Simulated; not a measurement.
The starting structures come from a database of crystals and need not be the phases stable at ambient conditions.

 Where the default PAW files enter, the runs use the earlier of the program's two default sets.

Input:

```yaml
crystal:
  lattice:
    - [3.86549, 0.00000, 0.00000]
    - [0.00000, 5.45561, 0.00000]
    - [0.00000, 0.00000, 3.86549]
  atoms:
    - { symbol: Al, position: [0.50000, 0.50000, 0.50000] }
    - { symbol: Ga, position: [0.00000, 0.00000, 0.00000] }
    - { symbol: P, position: [0.50000, 0.74961, 0.00000] }
    - { symbol: P, position: [0.00000, 0.25039, 0.50000] }
```

Space group of this cell: P-4m2. The cell is taken as given.

These are PBEsol (plane waves, PAW) values and carry that method's errors.

The current runs along the first printed vector; no spin-orbit coupling. Scaled by the factor s: all lengths (ions clamped). Meshes 8×6×8 and 8×6 across the current in all rows.

```json
[
 {"s": "0.98", "mean pressure (GPa)": "5.5", "band gap (eV)": "1.36"},
 {"s": "1.00", "mean pressure (GPa)": "-0.3", "band gap (eV)": "1.49"},
 {"s": "1.02", "mean pressure (GPa)": "-4.7", "band gap (eV)": "?"}
]
```

**Question.** Take the slope of the band gap against ln s from the two given rows, extrapolate to s = 1.02, and say what the run there gives.

**Answer.** Slope = (1.36 − 1.49) / ln 0.98 = 6.43 eV. The line gives 1.49 + (6.43) × ln 1.02 = 1.62 eV. The run gives 1.47 eV, 0.15 eV under the line, 116 % of the predicted step.
